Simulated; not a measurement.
The parent structure is MoTe₂ (space group P6_3/mmc, No. 194; layered, stacked along the Cartesian z axis).

```xyz
6
Lattice="3.4966 0.0000 0.0000 -1.7483 3.0282 0.0000 0.0000 0.0000 13.6959" Properties=species:S:1:pos:R:3 pbc="T T T"
Te     1.7483     1.0094     5.2411
Te     0.0000     2.0188    12.0891
Te     0.0000     2.0188     8.4548
Te     1.7483     1.0094     1.6068
Mo     1.7483     1.0094    10.2720
Mo     0.0000     2.0188     3.4240
```

Cartesian axes are those of the cell as printed.

Computed with PBE-D3(BJ) (plane waves to 420 eV, PAW, spin-orbit coupling left out).

Before the change:

- Band gap: 0.60 eV
- Smallest direct gap: 1.03 eV
- Shortest interatomic distance: 2.716 Å

Now apply this change: the cell is compressed by 1.80 % along x with no lateral relaxation, atoms relaxed at fixed cell.

Question: How does this affect the band gap?

Answer: The band gap shrinks by 0.04 eV to 0.56 eV.

Question: What does the calculation give for the stress after the change?

Answer: The stress (xx, yy, zz, yz, xz, xy; compression positive) amounts to (2.62, 0.53, 0.29, 0.00, 0.00, 0.00) GPa.

Question: What does the calculation give for the smallest direct gap after the change?

Answer: The smallest direct gap drops by 0.08 eV to 0.95 eV.

Question: Estimate the effect on the shortest interatomic distance.

Answer: The shortest interatomic distance shrinks by 0.009 Å, from 2.716 Å to 2.707 Å.

With Te present, leaving out spin-orbit coupling can change the band edges. The cells carry an imposed strain or load. Whether these cells are dynamically stable was not tested. The D3 term's C6 switches between coordination references near this geometry, which can add small steps to energies.

The program is a quantum-chemistry and plane-wave code.
